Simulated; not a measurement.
Starting structure for H on the (110) surface of silicon (H on every dangling bond; a constructed slab, bottom: 2 Si), one in a cell of 42 Å², started at the site 'top H'.

```
CELL_PARAMETERS angstrom
      7.73575     0.00000     0.00000
      0.00000     5.47000     0.00000
      0.00000     0.00000    31.50000
ATOMIC_POSITIONS crystal
  Si 0.25441 0.49780 0.34731
  Si 0.75441 0.49780 0.34731
  Si 0.00440 0.25284 0.34730
  Si 0.50440 0.25284 0.34730
  Si 0.00478 0.00013 0.40804
  Si 0.50478 0.00013 0.40804
  Si 0.25478 0.75047 0.40805
  Si 0.75478 0.75047 0.40805
  Si 0.25501 0.50022 0.46934
  Si 0.75501 0.50022 0.46934
  Si 0.00501 0.25039 0.46933
  Si 0.50501 0.25039 0.46933
  Si 0.00501 0.00022 0.53066
  Si 0.50501 0.00022 0.53066
  Si 0.25501 0.75039 0.53067
  Si 0.75501 0.75039 0.53067
  Si 0.25478 0.50013 0.59196
  Si 0.75478 0.50013 0.59196
  Si 0.00478 0.25047 0.59195
  Si 0.50478 0.25047 0.59195
  Si 0.00441 0.99780 0.65268
  Si 0.50441 0.99780 0.65268
  Si 0.25440 0.75284 0.65270
  Si 0.75440 0.75284 0.65270
  H  0.25457 0.65600 0.30831
  H  0.75457 0.65600 0.30831
  H  0.00453 0.09475 0.30829
  H  0.50453 0.09475 0.30829
  H  0.00457 0.15600 0.69169
  H  0.50457 0.15600 0.69169
  H  0.25453 0.59476 0.69171
  H  0.75453 0.59476 0.69171
  H  0.00457 0.15600 0.71647
```

Level of theory: PBE (plane waves to 420 eV, PAW).

Set-up: 33 atoms, 12.1 Å thick at the start with caps and adatoms under the adsorbate (thin: gaps and levels are the slab's own); mesh 3x4x1; 0.01 eV smearing; dipole correction on; 16 atoms held, the rest relaxed; no symmetry held; spin-polarised, no spin-orbit, no U, no dispersion correction. Held atoms (counted from 1): 1, 2, 3, 4, 5, 6, 7, 8, 9, 10, 11, 12, 25, 26, 27, 28.

**Question.** Which atoms move most when this structure relaxes, how far, and what energy is gained?

**Answer.** the energy falls by 1.25 eV; the adsorbate took H from the surface and left as H2. At the end no other atom of the slab lies within bonding distance of this H2. In PBE it is, or lies within 0.03 eV of, the lowest of the starts that converged. Moves over a fifth of the largest (Å, atoms counted from 1):

```
atom    Δx    Δy    Δz
----  ----  ----  ----
H33   0.00  0.72  1.82
H29   0.00  0.50  1.89
```

Path of the relaxation:

| step | E − E_final (eV) | largest force component (eV/Å) |
|---|---|---|
| 1 | 1.247 | 3.421 |
| 3 | 0.428 | 1.637 |
| 5 | 0.142 | 0.620 |
| 7 | 0.049 | 0.210 |
| 8 | 0.027 | 0.099 |
| 10 | 0.005 | 0.016 |
| 12 | 0.002 | 0.022 |
| 14 | 0.000 | 0.013 |
